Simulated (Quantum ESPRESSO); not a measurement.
Worked example: self-consistent single point of PbTe (P1, 2 atoms in the cell) in Quantum ESPRESSO.

Method: PBE, PSlibrary PAW (PBE) pseudopotentials (plane waves; Quantum ESPRESSO).

```yaml
crystal:
  lattice:
    - [0.00000, 3.23000, 3.23000]
    - [3.23000, 0.00000, 3.23000]
    - [3.23000, 3.23000, 0.00000]
  atoms:
    - { symbol: Te, position: [0.49498, 0.50201, 0.50222] }
    - { symbol: Pb, position: [0.00502, 0.99800, 0.99778] }
```

Reference input (self-consistent single point, DFT, PBE, plane waves, PSlibrary PAW (PBE) pseudopotentials): ecutwfc = 55 Ry; ecutrho = 330 Ry; occupations = smearing; smearing = gaussian; degauss = 0.00147 Ry; potentials = {Te: Te.pbe-n-kjpaw_psl.1.0.0.UPF, Pb: Pb.pbe-dn-kjpaw_psl.1.0.0.UPF}; K_POINTS = automatic 5 5 5 0 0 0; conv_thr = 1e-09 Ry; mixing_beta = 0.3. This run's input differs from it in these lines:

```diff
@@ -13,4 +13,4 @@
  ntyp = 2
- ecutwfc = 55
- ecutrho = 330
+ ecutwfc = 110
+ ecutrho = 660
  occupations = 'smearing'
```

The program printed (abridged):

```
     Self-consistent Calculation

     iteration #  1     ecut=   110.00 Ry     beta= 0.30

---- Real-time Memory Report at c_bands before calling an iterative solver
           459 MiB given to the printing process from OS
           193 MiB allocation reported by mallinfo(arena+hblkhd)
------------------

     Threshold (ethr) on eigenvalues was too large:
     Diagonalizing with lowered threshold

---- Real-time Memory Report at c_bands before calling an iterative solver
           589 MiB given to the printing process from OS
           224 MiB allocation reported by mallinfo(arena+hblkhd)
------------------

   [... lines left out ...]

---- Real-time Memory Report at c_bands before calling an iterative solver
           626 MiB given to the printing process from OS
           261 MiB allocation reported by mallinfo(arena+hblkhd)
------------------

     total energy              =   -1233.22195112 Ry
     estimated scf accuracy    <          4.5E-09 Ry

     iteration #  9     ecut=   110.00 Ry     beta= 0.30

---- Real-time Memory Report at c_bands before calling an iterative solver
           629 MiB given to the printing process from OS
           263 MiB allocation reported by mallinfo(arena+hblkhd)
------------------
     End of self-consistent calculation

     the Fermi energy is     8.1097 ev

!    total energy              =   -1233.22195112 Ry
     estimated scf accuracy    <          4.1E-10 Ry
     smearing contrib. (-TS)   =      -0.00000000 Ry
     internal energy E=F+TS    =   -1233.22195112 Ry

      -> PAW hartree energy AE =     106.39913335 Ry
      -> PAW hartree energy PS =    -106.66348126 Ry
      -> PAW xc energy AE      =   -1123.12566618 Ry
      -> PAW xc energy PS      =      47.93465825 Ry
      -> total E_H with PAW    =      35.53645328 Ry
      -> total E_XC with PAW   =   -1124.36412893 Ry

     convergence has been achieved in   9 iterations

     Forces acting on atoms (cartesian axes, Ry/au):

     atom    1 type  1   force =    -0.00039899    0.00025781    0.00027904
     atom    2 type  2   force =     0.00039899   -0.00025781   -0.00027904

     Total force =     0.000779     Total SCF correction =     0.000020

          total   stress  (Ry/bohr**3)                   (kbar)     P=       21.73
   0.00014844  -0.00000023  -0.00000025           21.84       -0.03       -0.04
  -0.00000023   0.00014733   0.00000016           -0.03       21.67        0.02
  -0.00000025   0.00000016   0.00014747           -0.04        0.02       21.69

   JOB DONE.
```

The run converged in 9 iterations. Against the reference run the free energy falls by 51.7 meV/atom, the pressure goes from 1.65 to 2.17 GPa, the largest force stays at 0.014 eV/Å and the gap on the mesh stays at 1.209 eV. The Γ-centred 5 × 5 × 5 mesh misses the L point, where PbTe has its band edges, so this value is larger than the true gap at this level.

The starting cell has typed, rounded lattice constants, without a prior relaxation at this level. Its atoms were displaced at random from the sites of space group no. 225. Spin-orbit coupling is off.

Cost on one core of a shared machine: roughly 5 min.
